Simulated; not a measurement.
## AgI: response to strain

Consider AgI in the rock salt structure (space group Fm-3m, No. 225; a model cell, its experimental status unchecked).

```xyz
2
Lattice="0.0000 3.0791 3.0791 3.0791 0.0000 3.0791 3.0791 3.0791 0.0000" Properties=species:S:1:pos:R:3 pbc="T T T"
I      0.0000     0.0000     0.0000
Ag     3.0791     3.0791     3.0791
```

Cartesian axes are those of the cell as printed.

Strains are applied to the cell and any free atomic positions relax; under biaxial strain the out-of-plane vector relaxes too; under stress the whole cell relaxes.

Levels (PAW): PBE (420 eV, without spin-orbit coupling); PBEsol (420 eV, spin-orbit coupling left out).

The base cell above is that of PBE; each level relaxes its own structures.

Notes on the quantities. energy relative to the base: free energy F.

```csv
case,"energy relative to the base, PBE","energy relative to the base, PBEsol"
"biaxial strain −2.20 %, plane normal [001], relaxed out of plane",+4.9 meV/atom,+7.1 meV/atom
"biaxial strain −0.66 %, plane normal [001], relaxed out of plane",+0.4 meV/atom,+0.6 meV/atom
"biaxial strain +3.76 %, plane normal [111], relaxed out of plane",+10 meV/atom,+11 meV/atom
"biaxial strain +4.42 %, plane normal [111], relaxed out of plane",+14 meV/atom,+15 meV/atom
isotropic strain −4.02 %,+55 meV/atom,+68 meV/atom
isotropic strain −0.70 %,+1.4 meV/atom,+1.8 meV/atom
isotropic strain +3.29 %,+27 meV/atom,+33 meV/atom
uniaxial strain ε_yy = +1.23 %,+0.6 meV/atom,+0.9 meV/atom
"uniaxial stress, 3 GPa compression along x",+16 meV/atom,+10 meV/atom
tensor shear ε_yz = −1.17 %,+0.5 meV/atom,+0.5 meV/atom
tensor shear ε_xy = −2.03 %,+1.5 meV/atom,+1.5 meV/atom
```

The two levels differ by at most about 13 meV/atom. They disagree on the order of uniaxial stress, 3 GPa compression along x and biaxial strain +3.76 %, plane normal [111], relaxed out of plane and of 1 more pair.

Stability under load was not tested beyond the relaxation. All final runs are without spin polarisation. This is not the structure that AgI has at room temperature and ambient pressure.
